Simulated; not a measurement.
## Li: uniaxial strain ε_zz = +1.50 %

Consider Li in the bcc (W type) structure (space group Im-3m, No. 229; a = 3.4352 Å; relaxed with 0.1 eV smearing). Axes: x, y, z lie along the cube axes.

One thing is altered: uniaxial strain ε_zz = +1.50 %, all other strain components held at zero; the atoms relax in the strained cell.

The values are results of an electronic-structure code, PBE, PAW, cutoff 420 eV, scalar-relativistic without spin-orbit coupling, not measurements. Settings: 27×27×27 k-points, 0.1 eV Fermi–Dirac smearing.

The volume per atom goes up by 0.30 Å³ (20.27 Å³ → 20.57 Å³) and the space group becomes I4/mmm (No. 139) (base: Im-3m (No. 229)). The shortest interatomic distance rises by 0.015 Å, from 2.975 Å to 2.990 Å and the energy stays essentially unchanged. The band gap stays zero and the stress (xx, yy, zz, yz, xz, xy; compression positive) amounts to (-0.2, -0.2, -0.2, 0.0, 0.0, 0.0) GPa.

Final structure:

```yaml
crystal:
  lattice:
    - [-1.71759, 1.71759, 1.74335]
    - [1.71759, -1.71759, 1.74335]
    - [1.71759, 1.71759, -1.74335]
  atoms:
    - { symbol: Li, position: [0.00000, 0.00000, 0.00000] }
```

Cost of the whole job for the changed cell (relaxation, final SCF and bands): around 13 core-seconds (rough).

Whether these cells are dynamically stable was not tested.
